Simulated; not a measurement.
**Defect calculation: B_Si+V_C in 4H silicon carbide**

These are PBE, PAW (plane waves to 420 eV) values and carry that method's errors. The supercell holds 96 host sites (3×2×1 repeats of the orthorhombic cell, which is twice the primitive hexagonal one), with a 2×2×2 shifted k-point sampling for the final energies. Sites at the start: the Si(k) site; C(h) 1.89 Å away. Charged cells carry a point-charge image correction with potential alignment at far atoms. Dielectric constants: PBE linear response of the host. Host gap at this level: 2.23 eV. A cell of this size leaves errors of a few tenths of an eV. The semilocal functional narrows the gap, so deep levels can fall outside it. Spin–orbit coupling is left out. Each state is the lowest found from its start.

Formation energies E_f are given with the Fermi level at the valence-band maximum. Chemical conditions: C-rich (Δμ(C) = 0.00 eV, Δμ(Si) = -0.41 eV, Δμ(B) = -0.13 eV, bounded by B4C (Cm); only phases computed here count, gases as isolated molecules at 0 K); Si-rich (Δμ(C) = -0.41 eV, Δμ(Si) = 0.00 eV, Δμ(B) = -0.023 eV, bounded by B4C (Cm); only phases computed here count, gases as isolated molecules at 0 K). Reference phases: B: alpha boron, C: graphite, Si: silicon.

```json
[
 {"charge": "+2*", "moment (μB)": "quenched", "largest move off a lattice site (Å)": "0.46", "image correction with alignment (eV)": "–", "E_f, C-rich (eV)": "–", "E_f, Si-rich (eV)": "–"},
 {"charge": "+1", "moment (μB)": "not spin-polarised", "largest move off a lattice site (Å)": "0.45", "image correction with alignment (eV)": "-0.04", "E_f, C-rich (eV)": "2.36", "E_f, Si-rich (eV)": "2.26"},
 {"charge": "0", "moment (μB)": "1.0", "largest move off a lattice site (Å)": "0.45", "image correction with alignment (eV)": "0.00", "E_f, C-rich (eV)": "3.94", "E_f, Si-rich (eV)": "3.84"}
]
```

* At this level the carrier isn't localised at the defect: at charge +2 holes occupy the valence band. Such a state is shallow or no state of the defect, and this cell gives it no level.

Starting moments that weren't kept: charge +2 began with 1 μB and ended with 0.0.

Transition levels above the valence-band maximum: ε(+1/0) = 1.59 eV. On the lower envelope of the bound states, inside the gap: (+1/0) at 1.59 eV.

Flagged in the runs: a host whose relaxation on this sampling wasn't shown to rest.

All states together cost roughly 2.3 core-hours.
